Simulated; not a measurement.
Start from Si₃N₄ (space group Fd-3m, No. 227; a = 7.789 Å). Axes: x, y, z lie along the cube axes.

Method: DFT with PBE, PAW potentials and a 420 eV plane-wave cutoff, no spin-orbit coupling.

One thing is altered: the cell is scaled by 1.0084 in all directions, atoms relaxed at fixed cell.

Q: Predict the stress tensor and what it implies for the stiffness.

A: Stress of the strained cell less that of the base (GPa, compression positive):
```
  -6.98    0.00    0.00
   0.00   -6.98    0.00
   0.00    0.00   -6.98
```

Then B = −ΔP/(ΔV/V₀) with ΔV/V₀ = 0.0254 gives secant stiffness values (nonlinear terms included at this strain): B ≈ 275 GPa.

As a check, the harmonic strain energy −½ V₀ Δσ:ε is 4.6 meV/atom; the computed energy rise is 4.7 meV/atom.

No phonon test of stability was made.
